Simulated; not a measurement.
HfC: strain along the normal

HfC (rock salt, Fm-3m, 12.579 Å³/atom at rest) under an equal strain ε in the (001) plane with the normal axis free, as in a coherent film. PBE in a plane-wave DFT program (PAW, default set), 420 eV, 21×21×21 Γ-centred mesh, Fermi-Dirac smearing 0.10 eV; ions are relaxed within the symmetry of each cell.

Here s stands for strain and y for normal strain.

| strain (%) | normal strain (%) |
|---|---|
| -3.00 | ? |
| -1.50 | 0.63 |
| -1.00 | 0.42 |
| -0.50 | 0.21 |
| 0.00 | 0.00 |
| 0.50 | -0.20 |
| 1.00 | -0.40 |
| 1.50 | -0.59 |

**Question.** Fit y against s with a straight line, and predict the withheld value at s = -3.00.

**Answer.** Means: s 0, y 0.010. About the means, the sum of products is -2.8550 and the sum of squares of s is 7.0000; the slope is their ratio. Least squares gives y = 0.010 - 0.4079·s. Residuals (row less fit): 0.008, 0.002, -0.004, -0.010, -0.006, -0.002, 0.012; standard error 0.009 (degrees of freedom: 5). The slope, -0.41 ± 0.00, is the elastic response of the normal axis, −2C12/C11 for this plane. At the withheld row, y = 0.010 - 0.4079 × (-3.0) = 1.234%. The calculation gives 1.28%, 0.046% above the prediction (2.5 % of the range of y in the table). The row lies outside the fitted rows, so this is an extrapolation. From the scatter of the fitted rows alone, a prediction at this place has a standard error of 0.013%, so the miss is 3.5 times that.

One order more, fitted to all 13 runs of the series, follows each within 0.01, so the miss is the next term of a smooth law. In a metal these values are sensitive to mesh and smearing; energies are taken to zero smearing, stresses follow the free energy. Rows are the converged runs of the series near zero and its far end; series whose fitted rows scatter by over a few per cent of the range, as at a crossing or softening among them, aren't shown in this form. Most that stay on the fit to the last digits aren't either.
